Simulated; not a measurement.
Band offset of GaP/BeTe (110) on GaP by the potential line-up, from a (110) superlattice of 7 layers of GaP and 7 of BeTe (both in the zinc blende type), in-plane lattice that of GaP; the cell holds Ga7P7Be7Te7. Offsets are the edge of BeTe less that of GaP.

Levels used, each named beside its values: PBE (plane waves to 420 eV, PAW); r2SCAN (plane waves to 500 eV, PAW); HSE06 (plane waves to 420 eV, PAW); HSE06 with spin-orbit coupling (plane waves to 420 eV, PAW). Geometries and values that name no level are of the first. Values not marked SOC have no spin–orbit coupling. Its k-point mesh 6×5×1, Fermi–Dirac width 0.01 eV. HSE06 ran on meshes of its own (5×4×5, 4×3×4, 4×3×1); its edges and gaps are taken over the mesh and over extra points off it, mostly where PBE has its edges.

```json
[
 {"quantity (eV)": "valence edge over the bulk's mean potential (HSE06)", "GaP": "2.932", "BeTe": "0.929"},
 {"quantity (eV)": "conduction edge over the same (HSE06)", "GaP": "5.257", "BeTe": "3.163"}
]
```

In the superlattice the mean electrostatic potential energy in BeTe lies +2.242 eV against that in GaP (PBE).

### Question
Work out the offsets and the type of alignment.

### Answer
Valence: 0.929 − (2.932) + (+2.242) = +0.24 eV. Conduction: 3.163 − (5.257) + (+2.242) = +0.15 eV. The junction is type II (staggered).
